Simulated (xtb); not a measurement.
xtb 6.7.1, GFN2-xTB: C[Si](C)(C)N[Si](O)(O)O, 22 atoms. The geometry is a generated start, not checked to be a minimum at this level.

```
Item                       Value
-----------------  -------------
run flags                 --grad
method                  GFN2-xTB
--acc                1 (default)
--etemp (K)        300 (default)
basis functions               61
valence electrons             56
```

```xyz
22

Si    -0.8432    -0.3898    -0.0948
C     -1.8191     1.2166     0.2174
C     -1.8108    -1.9004     0.5475
C     -0.4887    -0.5750    -1.9588
N      0.6872    -0.4192     0.7373
Si     1.9573     0.7389     0.5522
O      3.3439     0.1399     1.1775
O      2.1847     1.1300    -1.0092
O      1.5726     2.1135     1.3166
H     -1.9752     1.3806     1.2797
H     -2.7939     1.2089    -0.2629
H     -1.2647     2.0695    -0.1614
H     -2.0135    -1.8264     1.6109
H     -2.7662    -1.9796     0.0393
H     -1.2720    -2.8263     0.3772
H      0.0007     0.3131    -2.3447
H     -1.4041    -0.7182    -2.5233
H      0.1568    -1.4269    -2.1583
H      0.6388    -0.8152     1.6618
H      3.4011    -0.7631     1.4677
H      2.4017     0.4415    -1.6304
H      2.1066     2.8874     1.1590
```

One run each on 1 thread. Values of broydamp tried: 0.02, 0.05, 0.1, 0.2, 0.4 (default), 0.6, 0.8, 1.

Problem. How does the count of SCC iterations change with broydamp, and where is it least?

Solution. Fewest SCC iterations, within one of each other: 0.4 (default) with 13, 0.6 with 14, 0.8 with 14, 1 with 14. The count rises to 23 at 0.02. All converge to one solution.

| broydamp | SCC iterations | end |
|---|---|---|
| 0.02 | 23 | same solution |
| 0.05 | 20 | same solution |
| 0.1 | 18 | same solution |
| 0.2 | 15 | same solution |
| 0.4 (default) | 13 | same solution |
| 0.6 | 14 | same solution |
| 0.8 | 14 | same solution |
| 1 | 14 | same solution |
